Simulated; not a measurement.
System: antifluorite Na2S. Method: r²SCANh (PAW).

Run with plane-wave cutoff 600 eV, 8×8×8 k mesh, scalar-relativistic PAW data made under PBE.

Cell (relaxed at this level):

```xyz
3
Lattice="0.0000 3.2514 3.2514 3.2514 0.0000 3.2514 3.2514 3.2514 0.0000" Properties=species:S:1:pos:R:3 pbc="T T T"
Na     1.6257     1.6257     1.6257
Na     4.8771     4.8771     4.8771
S      0.0000     0.0000     0.0000
```

Question: What does this level give for the elastic constant C44, elastic constant C11, Young modulus, Voigt–Reuss–Hill bulk modulus and elastic constant C12?

Answer: 
* **elastic constant C44**: 19.5 GPa
* **elastic constant C11**: 58.5 GPa
* **Young modulus**: 49.3 GPa
* **Voigt–Reuss–Hill bulk modulus**: 31.1 GPa
* **elastic constant C12**: 17.4 GPa

Elastic constants are with the ions relaxed.

Static lattice: no zero-point or thermal effects.
